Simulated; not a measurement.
By PBEsol, the system below comes out a metal.

Data:

```yaml
crystal:
  lattice:
    - [2.76639, 0.00000, 0.00000]
    - [-1.38320, 2.39576, 0.00000]
    - [0.00000, 0.00000, 8.93885]
  atoms:
    - { symbol: Re, position: [0.00000, 0.00000, 0.00000] }
    - { symbol: Re, position: [0.00000, 0.00000, 0.50000] }
    - { symbol: Re, position: [0.33333, 0.66667, 0.25000] }
    - { symbol: Re, position: [0.66667, 0.33333, 0.75000] }
```

Space group of this cell: P6_3/mmc. It is rhenium in a hypothetical double-hcp (ABAC) stacking; the real metal is hcp. The cell is taken as given; by PBEsol its mean pressure is -6.8 GPa.

The current runs along the normal of the first two printed vectors, the (001) plane. G/A is the ballistic conductance of the perfect crystal per unit area. All runs by the program, plane waves and PAW, without spin-orbit coupling; the base is PBEsol.

| run | mean pressure (GPa) | G/A, both spins (10¹⁵ S/m²) |
|---|---|---|
| base | -6.8 | 1.00 |
| all lengths scaled by 0.98 | 18.3 | 1.01 |
| all lengths scaled by 1.02 | -25.5 | [?] |
| lengths across the current scaled by 0.98, ions clamped | 9.4 | 1.09 |
| lengths across the current scaled by 1.02, ions clamped | -19.7 | [?] |
| lengths along the current scaled by 0.97, ions clamped | 5.3 | 0.92 |
| lengths along the current scaled by 1.03, ions clamped | -16.4 | [?] |

Task: What belongs in the gaps?

Result: 
- all lengths scaled by 1.02, G/A, both spins (10¹⁵ S/m²): 0.94
- lengths across the current scaled by 1.02, ions clamped, G/A, both spins (10¹⁵ S/m²): 0.94
- lengths along the current scaled by 1.03, ions clamped, G/A, both spins (10¹⁵ S/m²): 1.10
